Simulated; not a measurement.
Start of a relaxation of (GaP)1/(GaAs)7 wurtzite (0001) superlattice on GaP (GaP and GaAs held in this type, which need not be the stable form):

```yaml
crystal:
  lattice:
    - [3.88160, 0.00000, 0.00000]
    - [-1.94080, 3.36156, 0.00000]
    - [0.00000, 0.00000, 27.25029]
  atoms:
    - { symbol: Ga, position: [0.33333, 0.66667, 0.00000] }
    - { symbol: P, position: [0.33333, 0.66667, 0.08825] }
    - { symbol: Ga, position: [0.66667, 0.33333, 0.11735] }
    - { symbol: As, position: [0.66667, 0.33333, 0.21217] }
    - { symbol: Ga, position: [0.33333, 0.66667, 0.24344] }
    - { symbol: As, position: [0.33333, 0.66667, 0.33827] }
    - { symbol: Ga, position: [0.66667, 0.33333, 0.36954] }
    - { symbol: As, position: [0.66667, 0.33333, 0.46436] }
    - { symbol: Ga, position: [0.33333, 0.66667, 0.49563] }
    - { symbol: As, position: [0.33333, 0.66667, 0.59045] }
    - { symbol: Ga, position: [0.66667, 0.33333, 0.62172] }
    - { symbol: As, position: [0.66667, 0.33333, 0.71654] }
    - { symbol: Ga, position: [0.33333, 0.66667, 0.74781] }
    - { symbol: As, position: [0.33333, 0.66667, 0.84264] }
    - { symbol: Ga, position: [0.66667, 0.33333, 0.87391] }
    - { symbol: As, position: [0.66667, 0.33333, 0.96873] }
```

These are PBE (plane waves to 420 eV, PAW) values and carry that method's errors. Spin–orbit coupling is left out. Its k-point mesh 9×9×1, Fermi–Dirac width 0.01 eV.

Held fixed: cell quantities a, b, angles; free forces relaxed under 0.02 eV/Å.

Q: What does it relax into, and how much energy is released?

A: The energy falls by 0.210 eV, and the end has space group P3m1, which the start had and the run cannot lower.

```yaml
crystal:
  lattice:
    - [3.88160, 0.00000, 0.00000]
    - [-1.94080, 3.36156, 0.00000]
    - [0.00000, 0.00000, 26.91810]
  atoms:
    - { symbol: Ga, position: [0.33333, 0.66667, 0.00056] }
    - { symbol: P, position: [0.33333, 0.66667, 0.08936] }
    - { symbol: Ga, position: [0.66667, 0.33333, 0.11900] }
    - { symbol: As, position: [0.66667, 0.33333, 0.21130] }
    - { symbol: Ga, position: [0.33333, 0.66667, 0.24509] }
    - { symbol: As, position: [0.33333, 0.66667, 0.33718] }
    - { symbol: Ga, position: [0.66667, 0.33333, 0.37098] }
    - { symbol: As, position: [0.66667, 0.33333, 0.46308] }
    - { symbol: Ga, position: [0.33333, 0.66667, 0.49689] }
    - { symbol: As, position: [0.33333, 0.66667, 0.58900] }
    - { symbol: Ga, position: [0.66667, 0.33333, 0.62280] }
    - { symbol: As, position: [0.66667, 0.33333, 0.71490] }
    - { symbol: Ga, position: [0.33333, 0.66667, 0.74870] }
    - { symbol: As, position: [0.33333, 0.66667, 0.84078] }
    - { symbol: Ga, position: [0.66667, 0.33333, 0.87457] }
    - { symbol: As, position: [0.66667, 0.33333, 0.96661] }
```
